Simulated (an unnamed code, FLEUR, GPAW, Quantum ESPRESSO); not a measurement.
## Code comparison for YbSi₂Pt₂ (I4/mmm, 5 atoms in the cell)

Self-consistent single point.

```yaml
crystal:
  lattice:
    - [-2.11565, 2.11565, 4.90413]
    - [2.11565, -2.11565, 4.90413]
    - [2.11565, 2.11565, -4.90413]
  atoms:
    - { symbol: Yb, position: [0.00000, 0.00000, 0.00000] }
    - { symbol: Si, position: [0.62178, 0.62178, 0.00000] }
    - { symbol: Si, position: [0.37822, 0.37822, 0.00000] }
    - { symbol: Pt, position: [0.75000, 0.25000, 0.50000] }
    - { symbol: Pt, position: [0.25000, 0.75000, 0.50000] }
```

All programs got the same cell, k-point mesh and kind of occupations (in the unnamed code's words: kpoints.mp_grid.grid = 8 8 8; scf.occupations.method = fermi_dirac; scf.occupations.width = 0.0073 Ry); potentials, basis and cutoffs are each program's usual ones.

```json
[
 {"code": "Quantum ESPRESSO", "model": "LDA (PZ), SSSP 1.1.2 efficiency (PBE) pseudopotentials", "pressure (GPa)": "-8.24", "largest force (eV/Å)": "0.153", "cutoff": "50 Ry"},
 {"code": "FLEUR", "model": "LDA (Perdew-Zunger), all-electron FLAPW (FLEUR), scalar-relativistic valence", "pressure (GPa)": "–", "largest force (eV/Å)": "0.222", "cutoff": "Kmax 3.8 1/bohr"},
 {"code": "GPAW", "model": "LDA (Perdew-Wang 92), GPAW PAW datasets LDA (gpaw-data 1.0.1)", "pressure (GPa)": "-7.94", "largest force (eV/Å)": "0.172", "cutoff": "800 eV"},
 {"code": "unnamed code", "model": "LDA (PW92), PAW files made with PBE", "pressure (GPa)": "-8.68", "largest force (eV/Å)": "0.200", "cutoff": "default"}
]
```

A dash marks a value that a program does not give, or that is left out as unsure.

The spread over the programs that give each value: pressure within 0.74 GPa; largest force within 0.069 eV/Å.

The starting cell comes from a database of computed structures (which also holds hypothetical and non-ambient phases and stackings), without a prior relaxation at this level. On the unnamed code's run: Spin-orbit coupling is off. Spin polarisation is off. In the base run, with a pressure of about -9 GPa the cell is away from its equilibrium volume at this level.

**Question.** Why do the programs differ, and what cannot be compared?

**Answer.** Differences of this kind can come from the potentials, where these differ, and from what each basis and cutoff leave unconverged. The valence holds different numbers of electrons (Quantum ESPRESSO 64, FLEUR 64, GPAW 64, the unnamed code 68). The zero of total energies and Fermi levels follows the potentials and each program's conventions, so they are not compared here. FLEUR treats all electrons, but the usual bases taken here (sphere radii, linearisation, local orbitals, empty states) were not tested for convergence, so the values are no reference for the others. The unnamed code's pressure is given at a fixed set of plane waves, as the other plane-wave codes print theirs; with its correction for the finite basis it is -8.64 GPa. The unnamed code's smearing width was typed in Ry to four decimals, so it matches the others to a few per cent. The same LDA comes in different parametrisations, which differ slightly.

Left out of this page: Elk (not drawn, or without a comparable value).

Keys are those of the unnamed code.
